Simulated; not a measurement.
**A computed series for Ge: response to strain**

Take Ge in the diamond structure (space group Fd-3m, No. 227; a = 5.676 Å) as the base. Axes: x, y, z lie along the cube axes.

Strains are applied to the cell and any free atomic positions relax.

Level of theory: PBEsol, PAW, cutoff 420 eV, no SOC.

Candidates:
(a) uniaxial strain ε_zz = +0.50 %
(b) uniaxial strain ε_zz = +2.50 %
(c) uniaxial strain ε_zz = −2.00 %
(d) uniaxial strain ε_zz = −1.50 %
(e) uniaxial strain ε_zz = −3.00 %

Notes on the quantities. energy relative to the base: free energy F.

Task: Order them by energy relative to the base, lowest first.

Result: (a) uniaxial strain ε_zz = +0.50 % (+0.2 meV/atom), (d) uniaxial strain ε_zz = −1.50 % (+1.8 meV/atom), (c) uniaxial strain ε_zz = −2.00 % (+3.3 meV/atom), (b) uniaxial strain ε_zz = +2.50 % (+5.0 meV/atom), (e) uniaxial strain ε_zz = −3.00 % (+7.5 meV/atom)

Stability against distortions was not tested.
